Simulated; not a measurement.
The starting structures come from a database of crystals and need not be the phases stable at ambient conditions.

 Where the default PAW files enter, the runs use the earlier of the program's two default sets.

# Evanescent states of LiAsF6 (R-3, not sure to be the ambient phase, 8 atoms a cell, 11.2 Å³ an atom) along the normal of (101)

The numbers are results of r2SCAN (plane waves, PAW), not measurements.

No gap correction and no spin-orbit coupling; each κ is computed at the energy listed.

Energies count from the valence-band top; κ is the least over a 8×8 mesh across the current.

```
E (eV)  κ (1/Å)  where
------  -------  -----
0.15      0.331  off Γ
0.45      0.430      Γ
0.75      0.471      Γ
1.05      0.504      Γ
1.35      0.531      Γ
1.65        [?]      Γ
1.95        [?]      Γ
2.25        [?]      Γ
2.55        [?]      Γ
2.85        [?]      Γ
3.15        [?]      Γ
3.45        [?]      Γ
3.75        [?]      Γ
4.05        [?]      Γ
4.35        [?]      Γ
4.65        [?]      Γ
4.95        [?]      Γ
5.25      0.501      Γ
5.55      0.465      Γ
5.85      0.417      Γ
6.15      0.348      Γ
6.45      0.231      Γ
```

Question: What belongs in the gaps?

Answer: 
- 1.65, κ (1/Å): 0.551
- 1.95, κ (1/Å): 0.567
- 2.25, κ (1/Å): 0.579
- 2.55, κ (1/Å): 0.587
- 2.85, κ (1/Å): 0.592
- 3.15, κ (1/Å): 0.593
- 3.45, κ (1/Å): 0.591
- 3.75, κ (1/Å): 0.586
- 4.05, κ (1/Å): 0.578
- 4.35, κ (1/Å): 0.566
- 4.65, κ (1/Å): 0.550
- 4.95, κ (1/Å): 0.528
